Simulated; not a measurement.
Structures of equal composition on the (100) surface of diamond: 1 pair of surface atoms bonded, no caps; unpaired: 0 pairs of surface atoms bonded, no caps. The slabs share one bottom face, and each structure is named by its start. These are constructed structures in small cells; real faces may alloy, dewet or reconstruct in larger ones, and not all known structures of the face are among them. Slabs of 12 carbon layers, Fermi-Dirac smearing of 0.025 eV. Bottom of the slabs: surface atoms bonded in pairs, one H on each, free to relax. Relaxed from the named starts with such symmetry as they have, on meshes of like density; energies extrapolated to zero smearing; no spin-orbit coupling, no U. Both structures were run without spin polarisation; the dangling bonds of the unpaired one may carry moments, which would lower its energy.

Computed with r2SCAN, at the PBE geometry (plane waves to 500 eV, PAW).

### Question
Order them by energy per 1x1 cell (lowest first) at the level r2SCAN, at the PBE geometry.

### Answer
1 pair of surface atoms bonded, no caps (0.000 eV), unpaired: 0 pairs of surface atoms bonded, no caps (1.529 eV, no gap on the mesh)
